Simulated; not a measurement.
This input is the reference run, PbSe in the rock salt structure (space group Fm-3m, No. 225), computed with PBE, no SOC:

Input:
```yaml
crystal:
  lattice:
    - [0, 3.1088912651, 3.1088912651]
    - [3.1088912651, 0, 3.1088912651]
    - [3.1088912651, 3.1088912651, 0]
  atoms:
    - { symbol: Pb, position: [0, 0, 0] }
    - { symbol: Se, position: [0.5, 0.5, 0.5] }
basis: { ecutwfc: 420, ecutrho_ratio: 4, xc_grid: 2, fft_grid_basis: typed }
kpoints: { mp_grid: { grid: [9, 9, 9] } }
hamiltonian:
  xc: pbe
  dispersion: none
  pseudopotentials: { kind: paw }
scf: { occupations: { method: fermi_dirac, width: 0.05 }, convergence: { dr2_threshold: 0.0000000002 } }
output: { forces: true, stress: true }
checkpoint: { write: state.ck, write_every: 1000 }
```

Question: Write the input for this change: uniaxial strain ε_zz = +1.00 %, all other strain components held at zero; the atoms relax in the strained cell.

Answer: 
Input:
```yaml
crystal:
  lattice:
    - [0, 3.1088912651, 3.1399801778]
    - [3.1088912651, 0, 3.1399801778]
    - [3.1088912651, 3.1088912651, 0]
  atoms:
    - { symbol: Pb, position: [0, 0, 0] }
    - { symbol: Se, position: [0.5, 0.5, 0.5] }
basis: { ecutwfc: 420, ecutrho_ratio: 4, xc_grid: 2, fft_grid_basis: typed }
kpoints: { mp_grid: { grid: [9, 9, 9] } }
hamiltonian:
  xc: pbe
  dispersion: none
  pseudopotentials: { kind: paw }
scf: { occupations: { method: fermi_dirac, width: 0.05 }, convergence: { dr2_threshold: 0.0000000002 } }
relax: { f_tol: 0.005, max_steps: 50 }
output: { forces: true, stress: true }
checkpoint: { write: state.ck, write_every: 1000 }
```
This is the input that was run.

No phonon test of stability was made.
